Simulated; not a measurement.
Starting geometry of a relaxation of a model of amorphous Hf₁₈O₃₇Mg, as a machine-learned potential (CHGNet) left it. It is a model cell: composition and starting density were chosen by hand, and all elements were melted together.

```
CELL_PARAMETERS angstrom
      8.96790     0.00000     0.00000
      0.00000     8.96790     0.00000
      0.00000     0.00000     8.96790
ATOMIC_POSITIONS crystal
  Hf 0.23608 0.71809 0.65993
  Hf 0.33660 0.40526 0.51497
  Hf 0.36823 0.93276 0.07321
  Hf 0.10988 0.10305 0.43216
  Hf 0.84386 0.93654 0.73410
  Hf 0.01002 0.00592 0.11947
  Hf 0.13014 0.17306 0.80628
  Hf 0.31401 0.28349 0.16750
  Hf 0.55056 0.79101 0.42916
  Hf 0.69148 0.42319 0.55139
  Hf 0.94734 0.55852 0.80889
  Hf 0.62395 0.29075 0.92226
  Hf 0.94916 0.37686 0.20048
  Hf 0.47031 0.07304 0.65625
  Hf 0.70817 0.68815 0.05982
  Hf 0.90953 0.72475 0.43648
  Hf 0.36681 0.55804 0.94435
  Hf 0.68917 0.12698 0.26033
  O  0.56620 0.04054 0.43744
  O  0.99126 0.09229 0.62790
  O  0.65578 0.07304 0.78936
  O  0.76982 0.25890 0.08407
  O  0.48914 0.76410 0.97794
  O  0.16273 0.84376 0.08245
  O  0.26252 0.50868 0.13509
  O  0.24110 0.07236 0.23360
  O  0.76676 0.33616 0.36137
  O  0.09074 0.24008 0.05888
  O  0.32097 0.03673 0.85127
  O  0.52093 0.29421 0.63390
  O  0.97873 0.02791 0.89784
  O  0.07268 0.37790 0.76949
  O  0.80511 0.75641 0.86652
  O  0.40526 0.85715 0.60642
  O  0.93524 0.14160 0.29448
  O  0.58730 0.50500 0.01420
  O  0.74486 0.84692 0.55032
  O  0.99197 0.57872 0.29000
  O  0.75368 0.39809 0.77806
  O  0.40736 0.80565 0.26243
  O  0.22913 0.60643 0.47088
  O  0.15755 0.64784 0.86380
  O  0.05497 0.88302 0.36198
  O  0.15268 0.32025 0.36105
  O  0.88498 0.53306 0.02992
  O  0.26598 0.18259 0.59588
  O  0.50856 0.12211 0.11470
  O  0.01818 0.78470 0.65111
  O  0.71845 0.70622 0.29079
  O  0.45092 0.33507 0.33725
  O  0.38778 0.32479 0.94501
  O  0.87197 0.55483 0.58311
  O  0.36056 0.53386 0.71691
  O  0.78772 0.94627 0.14606
  O  0.54045 0.57444 0.50012
  Mg 0.19463 0.68652 0.25631
```

Computed with PBE, scalar-relativistic without spin-orbit coupling (plane waves to 420 eV, PAW). Sampling: the zone centre alone; Fermi-Dirac width 0.02 eV; no spin polarisation. The cell is held.

Neighbours within Hf-Hf 3.34 Å, Hf-O 2.72 Å, Hf-Mg 3.27 Å, O-O 1.58 Å, O-Mg 2.48 Å, Mg-Mg 3.19 Å count as bonded. Two cations that share two anions don't count as bonded, nor two that share one unless they lie closer than Hf-Hf 3.25 Å, Hf-Mg 3.18 Å, Mg-Mg 3.10 Å.

What does the relaxation do?

The energy falls by 2 meV/atom in 9 steps, and the largest force component goes from 0.39 to 0.013 eV/Å. The run converged. Stress components of up to 1.4 GPa stay. Mean coordination at one set of cut-offs (metal atoms count anions alone where O, N, F or Cl are present): Hf 6.17 to 6.22, O 3.16 to 3.19, Mg 6.00 to 6.00.

Which 6 atoms move most, and how (Å, apart from the cell's own change and a common shift)?


```json
[
 {"atom": "O32", "dx": "0.06", "dy": "0.04", "dz": "-0.05"},
 {"atom": "O30", "dx": "0.01", "dy": "0.02", "dz": "0.08"},
 {"atom": "O39", "dx": "0.07", "dy": "-0.04", "dz": "0.01"},
 {"atom": "O23", "dx": "-0.05", "dy": "-0.03", "dz": "-0.03"},
 {"atom": "O51", "dx": "-0.04", "dy": "-0.03", "dz": "-0.03"},
 {"atom": "Hf7", "dx": "0.01", "dy": "0.03", "dz": "0.05"}
]
```
